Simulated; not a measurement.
A bare Pd wire along [110], 7 atoms a period, relaxed period 2.650 Å, atoms relaxed at each strain.

| strain | energy (meV a period) | axial force (nN) |
|---|---|---|
| -0.015 | +21.8 | -1.81 |
| +0.015 | +18.2 | +1.43 |

All values below come from PBE (plane waves to 420 eV, PAW). Mesh 1×1×22. No spin polarisation, so a magnetic state wasn't tested. One-dimensional cell, images about 11 Å apart. An idealised model, cut from the bulk lattice. It keeps the symmetry and period of its start, so it need not be a minimum against all distortions. Buckling under compression is shut out by symmetry and the short period. Energies are free energies at a Fermi–Dirac width of 0.05 eV, from the unstrained cell.

Largest distance between nuclei across the axis 5.3 Å.

Task: Work out the axial stiffness dF/dε in two ways, and what it means for a modulus.

Result: From the forces: (+1.43 − (-1.81))/0.030 = 108 nN. From the energies: (E₊ + E₋)/(ε² c) = 0.0400 eV/(0.015² × 2.650 Å) = 67.1 eV/Å = 108 nN. The two agree to within 1 %. A modulus needs an area, which is a convention at this size: a disc as wide as the nuclei (5.3 Å) gives 490 GPa, one 2.5 Å wider 226 GPa.
